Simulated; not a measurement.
Defect: interstitial Na in spinel MgAl2O4, charge state +1. The step: several atoms move together, Na the farthest; the atom moves 2.90 Å along (0.00, -0.25, -0.25) of the unit cell; the moving atom starts with neighbours 2 Mg at 2.10; 6 O at 2.15 Å and ends with 2 Mg at 2.10; 6 O at 2.15 Å. DFT values are from the program (plane-wave PAW, 420 eV unless said) in a cell of 56 host sites, spin-restricted, static, with no finite-size correction. The charge state is imposed; whether it is stable for some Fermi level was not computed. Sites that were not tried may lie lower. For the PBE band: the saddle point's order was not checked, and it lies on a symmetry element of the cell, where a band can be held.

```csv
Level,Forward barrier (eV),Cost of the band or of the saddle's single point
"CHGNet universal potential (has no charge state), its own band",1.41,-
"PBE, the Γ point alone, band relaxed",2.17,very roughly 2.5 core-minutes
"PBE, a 2×2×2 k-point mesh shifted by half a step, same geometries",2.18,very roughly 30 core-seconds
"r2SCAN at 500 eV, the Γ point alone, same geometries",?,roughly 16 core-seconds
```

Complete the blanks.


- r2SCAN at 500 eV, the Γ point alone, same geometries, Forward barrier (eV): 2.24

The program is a quantum-chemistry and plane-wave code.
